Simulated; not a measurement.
Terminations of the (100) surface of germanium, measured from the surface '2 pairs of surface atoms bonded, H on every dangling bond'. Atoms come from or go to: Cl: ½ Cl2(g), F: ½ F2(g), H: ½ H2(g), S: ⅛ S8(g). ΔE is the energy of forming the row's surface from that one (negative: more stable at these reservoirs); the vacuum level's shift is aligned on the shared bottom. In the unpaired rows, "like top atoms buckled" gives the spread in height of the capping H or F atoms, not of the Ge atoms. No zero-point or thermal terms. These are constructed structures in small cells; real faces may alloy, dewet or reconstruct in larger ones, and not all known structures of the face are among them. In the row without caps, symmetry keeps both pairs tilted the same way; the clean face's ground state has alternating tilts and lies somewhat lower. Slabs of about 15 Å with all that they carry, Fermi-Dirac smearing of 0.025 eV. Bottom of the slabs: built like the top, H on every dangling bond, free. Relaxed from the named starts with such symmetry as they have, on meshes of like density; energies extrapolated to zero smearing; no spin-orbit coupling, no U. Spin-polarised runs, if any, are marked in brackets, and their order is one that fits the cell; the others ran without spin. Where a second, spin-polarised start was run, the lower counts. A dash marks a value that is undefined for that row (no clear gap, or no work function of a gapped slab) or was not read reliably on its mesh.

Method: PBE (plane waves to 420 eV, PAW).

```
surface                                                                                                atoms added per 1x1  ΔE per 1x1 (eV)  slab gap (eV)  shift of the vacuum level (eV)  work function (eV)
-----------------------------------------------------------------------------------------------------  -------------------  ---------------  -------------  ------------------------------  ------------------
2 pairs of surface atoms bonded, one Cl, on a paired Ge at depth 0.0 Å [spin start, no net moment]          +0.25 Cl, -1 H             0.05              –                            0.70                5.36
2 pairs of surface atoms bonded, SH on every dangling bond                                                            +1 S            -0.65            [?]                            0.50                   –
2 pairs of surface atoms bonded, F on every dangling bond                                                       +1 F, -1 H            -2.97           0.64                            2.37                   –
2 pairs of surface atoms bonded, Cl on both atoms of one pair (paired Ge at depth 0.0 Å), H elsewhere      +0.5 Cl, -0.5 H            -0.73           0.75                            0.98                   –
unpaired: 0 pairs of surface atoms bonded, H on every dangling bond (like top atoms buckled by 1.1 Å)                 +1 H             0.16           0.81                           -0.05                   –
2 pairs of surface atoms bonded, no caps [spin start, no net moment]                                                  -1 H              [?]           0.40                            0.04                   –
unpaired: 0 pairs of surface atoms bonded, F on every dangling bond (like top atoms buckled by 1.7 Å)           +2 F, -1 H            -6.07           0.48                            2.69                   –
2 pairs of surface atoms bonded, H on all but both atoms of one pair (paired Ge at depth 0.0 Å)                     -0.5 H              [?]           0.35                            0.02                   –
```

Question: What belongs in the gaps?

Answer: 
- 2 pairs of surface atoms bonded, SH on every dangling bond, slab gap (eV): 0.71
- 2 pairs of surface atoms bonded, no caps [spin start, no net moment], ΔE per 1x1 (eV): 0.50
- 2 pairs of surface atoms bonded, H on all but both atoms of one pair (paired Ge at depth 0.0 Å), ΔE per 1x1 (eV): 0.25
